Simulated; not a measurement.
Pulling apart fcc Rh on a (311) plane

A periodic column of 11 atoms of fcc Rh on a (311) plane, 12.7 Å high with a cross-section of 12.16 Å², is opened rigidly by δ between two planes (Rh and Rh) that lie 1.15 Å apart in the crystal; no atom relaxes. E is the energy per area over the closed crystal. It reaches 5.03 J/m² at δ = 3.5 Å and 5.090 J/m² at 7 Å, which is taken as W, the work of separation into unrelaxed faces. Rose's binding relation, made for metals, has E = W·[1 - (1 + t)·exp(-t)] with t = δ/λ, so each row gives a t, and t should be a line through zero in δ. At large t a small error in W moves t much: 1 % in W is about 0.05 at t = 3. Method: PBE (plane waves to 420 eV, PAW). All rows share a 16×9×4 k mesh and Fermi-Dirac smearing of 0.1 eV (energies taken to zero smearing), without spin polarisation or spin-orbit coupling.

```csv
δ (Å),t,E (J/m²)
0.30,0.53,0.500
0.45,0.78,0.938
0.60,1.03,1.402
0.80,1.36,2.009
1.00,1.69,2.568
1.70,?,?
```

Taking a straight line for t over the 5 complete rows: With u = δ - 0.63, the rows have u = -0.33000, -0.18000, -0.03000, 0.17000, 0.37000. Means: u 0, t 1.078. About the means, the sum of products is 0.51030 and the sum of squares of u is 0.30800; the slope is their ratio. Least squares gives t = 1.078 + 1.657·u. Residuals (row less fit): -0.001, 0.000, 0.002, 0.000, -0.001; standard error 0.001 (degrees of freedom: 3). The slope gives λ = 0.60 Å, and the line's value at δ = 0 is 0.03, where the relation has zero. The relation's largest opening stress is W/(e·λ) = 5.090/(2.718 × 0.60) × 10 = 31 GPa; the steepest step between computed openings has 31 GPa.

### Question
Predict the withheld t at δ = 1.70 from the fit, and compare with the calculation.

### Answer
u = 1.07000, so t = 1.078 + 1.657 × 1.07000 = 2.851. The calculation gives 2.91, 0.059 above the prediction (2.5 % of the range of t in the table). The row lies outside the fitted rows, so this is an extrapolation.

 Openings of 0.15, 1.3, 2.2 and 2.8 Å were run too and aren't shown. Only series are tabulated where E rises all the way to W of 0.6 J/m² or more and the shown t lie near a line through zero, so the table doesn't show how often the relation holds.

In energy, the predicted t means E = 5.090 × [1 - (1 + 2.85)·exp(-2.85)] = 3.96 J/m², against 4.01 J/m² from the run.

Each row is one calculation, so residuals can be the form's limits or numerical noise.
